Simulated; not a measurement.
The structure below was relaxed with PBEsol (PAW, spin-orbit coupling left out), at P = 0.9 GPa.

```
CELL_PARAMETERS angstrom
     -2.67703     2.67703     5.35774
      2.67703    -2.67703     5.35774
      2.67703     2.67703    -5.35774
ATOMIC_POSITIONS crystal
  Cu 0.00000 0.00000 0.00000
  Cu 0.75000 0.25000 0.50000
  Zn 0.25000 0.75000 0.50000
  Sn 0.50000 0.50000 0.00000
  S  0.63870 0.62974 0.52848
  S  0.10127 0.11022 0.47152
  S  0.37026 0.89873 0.00895
  S  0.88978 0.36130 0.99105
```

Problem. Find the space group and the Wyckoff positions.

Solution. Space group I-4 (No. 82); a = b = 5.354 Å, c = 10.715 Å, α = β = γ = 90.00°

```
atom  site  symmetry       x       y       z
----  ----  --------  ------  ------  ------
Cu      2a      -4..  0.0000  0.0000  0.0000
Cu      2c      -4..  0.0000  0.5000  0.2500
Zn      2d      -4..  0.5000  0.0000  0.2500
Sn      2b      -4..  0.0000  0.0000  0.5000
S       8g         1  0.2598  0.2687  0.3700
```

Each relaxation kept the symmetry of its starting cell; stability was not tested. Run without spin polarisation: ZnCu2SnS4.
